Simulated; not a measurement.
Consider CaO in the rock salt structure (space group Fm-3m, No. 225).

```xyz
2
Lattice="0.0000 2.4154 2.4154 2.4154 0.0000 2.4154 2.4154 2.4154 0.0000" Properties=species:S:1:pos:R:3 pbc="T T T"
Ca     0.0000     0.0000     0.0000
O      2.4154     2.4154     2.4154
```

Cartesian axes are those of the cell as printed.

The values are results of Kohn–Sham DFT with the PBE functional, run with PAW and 420 eV plane waves, without spin-orbit coupling, not measurements.

Base values:

```
Item       Result
--------  -------
Band gap  3.66 eV
```

Now apply this change: tensor shear ε_xy = +1.43 % (engineering shear γ = 0.0286); the atoms relax in the strained cell.

Task: What does the calculation give for the stress after the change?

Result: The stress (xx, yy, zz, yz, xz, xy; compression positive) amounts to (0.03, 0.03, -0.05, 0.00, 0.00, -2.17) GPa.

Task: What does the calculation give for the band gap after the change?

Result: The band gap shrinks by 0.055 eV (3.66 eV → 3.60 eV).

Task: Predict the new energy relative to the base.

Result: The energy rises by 2.7 meV/atom.

Whether these cells are dynamically stable was not tested.
